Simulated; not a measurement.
**Response to strain in BaAg2GeS4**

The reference is BaAg2GeS4 (space group I-42m, No. 121; a = 6.7264 Å, c = 8.0504 Å). Axes: x, y, z lie along a, b, c of the conventional cell.

Strains are applied to the cell and any free atomic positions relax; under biaxial strain the out-of-plane vector relaxes too.

The values are results of PBEsol, PAW, 420 eV (no spin-orbit coupling), not measurements.

| variant | band gap | out-of-plane strain | hole mass |
|---|---|---|---|
| base | 0.48 eV | – | 0.77 mₑ along k, 0.42 mₑ across (at M) |
| biaxial strain +0.75 %, plane normal [001], relaxed out of plane | 0.40 eV | -1.15 % | 0.83 mₑ along k, 0.40 mₑ across (at M) |
| biaxial strain +1.50 %, plane normal [001], relaxed out of plane | 0.33 eV | -2.16 % | 0.89 mₑ along k, 0.38 mₑ across (at M) |
| biaxial strain +2.25 %, plane normal [001], relaxed out of plane | 0.26 eV | -3.08 % | 0.95 mₑ along k, 0.37 mₑ across (at M) |
| biaxial strain +3.00 %, plane normal [001], relaxed out of plane | 0.21 eV | -3.91 % | 1.0 mₑ along k, 0.36 mₑ across (at M) |

Masses are band curvatures over ±0.01 Å⁻¹ around the edge. Along k means along the line from Γ to the band edge. No phonon test of stability was made. A zero or small gap of BaAg2GeS4 under biaxial strain +2.25 %, plane normal [001], relaxed out of plane and BaAg2GeS4 under biaxial strain +3.00 %, plane normal [001], relaxed out of plane can be the functional's error rather than a property of the material.
